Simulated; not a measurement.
Pressure series in C

Consider C (space group I4/mmm, No. 139; a model cell, its experimental status unchecked).

```
C
1.0
   -2.17820     2.17820     1.24946
    2.17820    -2.17820     1.24946
    2.17820     2.17820    -1.24946
C
4
Direct
  0.18031   0.18031   0.36062
  0.18031   0.81969   0.00000
  0.81969   0.18031   0.00000
  0.81969   0.81969   0.63938
```

Cell and atoms are relaxed at each pressure.

Levels (PAW): PBEsol (420 eV, scalar-relativistic without spin-orbit coupling); HSE06 (420 eV, scalar-relativistic without spin-orbit coupling).

Band gaps by level, all at the geometries relaxed with PBEsol:

| case | PBEsol | HSE06 |
|---|---|---|
| base | 2.27 eV | 3.50 eV |
| pressure 0.3 GPa | 2.27 eV | 3.50 eV |
| pressure 0.7 GPa | 2.26 eV | 3.50 eV |
| pressure 1.5 GPa | 2.26 eV | 3.50 eV |
| pressure 3 GPa | 2.25 eV | (withheld) |
| pressure 5 GPa | 2.24 eV | (withheld) |
| pressure 7.5 GPa | 2.23 eV | (withheld) |
| pressure 10 GPa | 2.22 eV | (withheld) |

### Question
Some entries are withheld; estimate them.

### Answer

- pressure 3 GPa, HSE06: 3.49 eV
- pressure 5 GPa, HSE06: 3.48 eV
- pressure 7.5 GPa, HSE06: 3.47 eV
- pressure 10 GPa, HSE06: 3.45 eV

Single points use the geometry relaxed with PBEsol. HSE06 was sampled on its mesh, a few special points and the semilocal edge points, so its gap is an upper bound. Load acts through the strain it causes; cell and atoms are relaxed under it. Whether these cells are dynamically stable was not tested. Competing high-pressure phases were not computed. This is not the structure that C has at room temperature and ambient pressure.
